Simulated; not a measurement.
Start of a relaxation of (La,Ce)(W,Ta)N3 alloy cell CeLaTaWN6 (polar rhombohedral perovskite start), prepared with a machine-learned potential:

```
CELL_PARAMETERS angstrom
     -2.86389    -1.65347    -4.68280
     -2.85158     4.93908     0.00000
      5.67970     3.27918    -4.64354
ATOMIC_POSITIONS crystal
  La 0.43339 0.49237 0.96815
  Ce 0.94970 0.00906 0.46082
  Ce 0.44970 0.49094 0.46082
  La 0.93338 0.00763 0.96815
  W  0.93178 0.50109 0.70895
  Ta 0.42321 0.99996 0.21258
  Ta 0.92321 0.50004 0.21258
  W  0.43178 0.99891 0.70895
  N  0.18442 0.28605 0.17200
  N  0.67625 0.77831 0.65235
  N  0.87363 0.42255 0.45635
  N  0.39134 0.93981 0.94288
  N  0.08847 0.80640 0.23771
  N  0.62107 0.27702 0.72484
  N  0.89134 0.56019 0.94288
  N  0.37363 0.07745 0.45635
  N  0.58847 0.69360 0.23771
  N  0.12107 0.22298 0.72484
  N  0.68442 0.21395 0.17200
  N  0.17625 0.72169 0.65235
```

Calculation: PBE (plane waves to 420 eV, PAW). Spin–orbit coupling is left out; the runs are not spin-polarised; cerium has no Hubbard term. Its k-point mesh 4×4×3, Fermi–Dirac width 0.01 eV.

Held fixed: nothing of the cell; free forces relaxed under 0.03 eV/Å.

Task: What does it relax into, and how much energy is released?

Result: The energy falls by 0.196 eV, and the end has space group Pc, which the start had and the run cannot lower.

```
CELL_PARAMETERS angstrom
     -2.89627    -1.67216    -4.70674
     -2.86406     4.96070     0.00000
      5.62510     3.24765    -4.57037
ATOMIC_POSITIONS crystal
  La 0.42679 0.50030 0.96013
  Ce 0.95370 0.02381 0.45204
  Ce 0.45370 0.47619 0.45204
  La 0.92679 0.99970 0.96013
  W  0.94540 0.50038 0.69997
  Ta 0.42095 0.99626 0.20239
  Ta 0.92095 0.50374 0.20239
  W  0.44540 0.99962 0.69997
  N  0.19408 0.29929 0.18962
  N  0.69990 0.80318 0.66826
  N  0.86660 0.43537 0.46058
  N  0.38618 0.94815 0.94702
  N  0.08487 0.80834 0.23670
  N  0.59476 0.28947 0.71991
  N  0.88618 0.55185 0.94702
  N  0.36660 0.06463 0.46058
  N  0.58487 0.69166 0.23670
  N  0.09476 0.21053 0.71991
  N  0.69408 0.20071 0.18962
  N  0.19990 0.69682 0.66826
```
